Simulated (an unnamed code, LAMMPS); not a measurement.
Crystalline Si, 1000 atoms, one frame of classical dynamics at 1400 K, cell scaled from the potential's lattice parameter to the PBE one and held. Cell 27.35 × 27.35 × 27.35 Å, Si1000, 1000 atoms. Prepared with modified Tersoff potential of Kumagai et al. (Si.tersoff.mod) in LAMMPS: 30 ps at 1400 K at fixed volume, last frame. The 60 atoms nearest one atom, with forces from PBE, support functions at accuracy medium on the grid of 420 eV run with the unnamed code on the whole cell:

| x (Å) | y | z | Fx (eV/Å) | Fy | Fz |
|---|---|---|---|---|---|
| 0.000 | 0.000 | 0.000 | 0.22 | -0.23 | -1.26 |
| -1.534 | -1.532 | 1.076 | 0.73 | 0.50 | 0.21 |
| 1.764 | 1.033 | 1.330 | -2.19 | -0.36 | 0.00 |
| 1.344 | -1.363 | -1.565 | 0.70 | 0.90 | 0.24 |
| -1.225 | 1.506 | -1.578 | -0.32 | -0.16 | 0.77 |
| 0.124 | 2.371 | 2.394 | 0.85 | 1.18 | 0.32 |
| 0.079 | -2.777 | 2.354 | -0.53 | 1.02 | 1.40 |
| 2.870 | 2.445 | -0.007 | 0.29 | 1.45 | -1.34 |
| -2.814 | -0.229 | 2.575 | -0.25 | 0.61 | -0.20 |
| -0.060 | -2.502 | -2.963 | -0.59 | -1.85 | -0.30 |
| -2.435 | 3.090 | -0.096 | -0.37 | -1.83 | -0.53 |
| 2.953 | -0.436 | 2.636 | 0.59 | 1.24 | -1.10 |
| -2.962 | 0.202 | -2.702 | 0.80 | -0.67 | -0.32 |
| 2.945 | -2.769 | -0.285 | -1.17 | 0.43 | 0.50 |
| -3.025 | -2.802 | -0.254 | 2.21 | -0.11 | -0.82 |
| 2.648 | 0.067 | -3.193 | 0.50 | -1.87 | 1.18 |
| -1.354 | 1.265 | 3.717 | -0.33 | -0.58 | 1.36 |
| 0.083 | 2.870 | -3.028 | 0.65 | -0.46 | 0.45 |
| -3.898 | 1.532 | 1.212 | 0.17 | -0.56 | -0.11 |
| -0.832 | 4.139 | 1.212 | -0.83 | 0.22 | -0.16 |
| 3.952 | 1.296 | -1.693 | 1.11 | -0.11 | -0.03 |
| 1.555 | -1.466 | 4.003 | -1.56 | -1.22 | -1.68 |
| 1.658 | 3.981 | -1.418 | -0.83 | -0.13 | -1.05 |
| 1.485 | -4.116 | 1.222 | 0.91 | -0.42 | -1.58 |
| -1.377 | -4.071 | -1.623 | -1.37 | 0.68 | -1.23 |
| 4.323 | -1.386 | 1.045 | -1.01 | -0.85 | -0.25 |
| -1.805 | -1.395 | -4.108 | 2.15 | 1.63 | -0.39 |
| -4.268 | -1.343 | -1.470 | 0.23 | -0.17 | -1.35 |
| 1.430 | 1.513 | -4.510 | -0.67 | 0.08 | -0.04 |
| 0.240 | -0.093 | 5.115 | -2.67 | 1.27 | 1.18 |
| 0.087 | -5.221 | -0.395 | 1.68 | -1.04 | 0.85 |
| -5.320 | 0.010 | -0.061 | -1.00 | 1.60 | 0.20 |
| 5.417 | 0.002 | -0.345 | 0.85 | 0.75 | -0.17 |
| 0.308 | 5.488 | -0.278 | -0.08 | -0.03 | -0.02 |
| 4.092 | 1.256 | 3.689 | 0.10 | 1.07 | 0.84 |
| 1.295 | 4.038 | 3.745 | -0.39 | -0.31 | 0.38 |
| -0.031 | 0.099 | -5.683 | -1.22 | -1.39 | -0.47 |
| -1.272 | -4.148 | 3.726 | -0.68 | -1.01 | 0.89 |
| 4.131 | 4.122 | 1.051 | 0.79 | -1.57 | 0.37 |
| -3.929 | 4.249 | -1.458 | -0.40 | -0.94 | -0.29 |
| -4.090 | -4.266 | 1.028 | -0.63 | -1.26 | 1.00 |
| -4.366 | -1.668 | 3.768 | -0.32 | 0.71 | -1.21 |
| 1.193 | -4.176 | -4.351 | 0.22 | 0.64 | -0.27 |
| -4.332 | 1.451 | -4.129 | 2.74 | 0.33 | -1.03 |
| -1.422 | 4.144 | -4.334 | 0.26 | -0.33 | -0.50 |
| 4.355 | -4.155 | -1.460 | -0.80 | -0.56 | -1.21 |
| 4.282 | -1.714 | -4.146 | -2.41 | 2.09 | -1.70 |
| 2.573 | 2.561 | 5.167 | -0.14 | -0.42 | -0.66 |
| 2.689 | 5.293 | 2.298 | -0.41 | 2.14 | 0.94 |
| -2.718 | 2.857 | 5.106 | 1.60 | 0.47 | 0.06 |
| -2.384 | 5.573 | 2.306 | -0.39 | 0.17 | 1.20 |
| 2.792 | -2.880 | 5.142 | 0.46 | -0.82 | 1.47 |
| -2.960 | -2.843 | 5.116 | 1.25 | -1.15 | 0.89 |
| -5.418 | 2.915 | 2.365 | 0.67 | 1.08 | 0.65 |
| 5.506 | -2.716 | 2.441 | 0.71 | -0.42 | 1.90 |
| 5.522 | 2.822 | 2.553 | -0.09 | -0.89 | -0.37 |
| -2.615 | -5.716 | 2.362 | -0.15 | 0.92 | 0.20 |
| -1.389 | -1.480 | 6.411 | -0.09 | 0.37 | -0.36 |
| -2.657 | 5.499 | -2.854 | 0.93 | 1.21 | -0.35 |
| -5.387 | 2.893 | -2.862 | 0.24 | 0.56 | 1.51 |
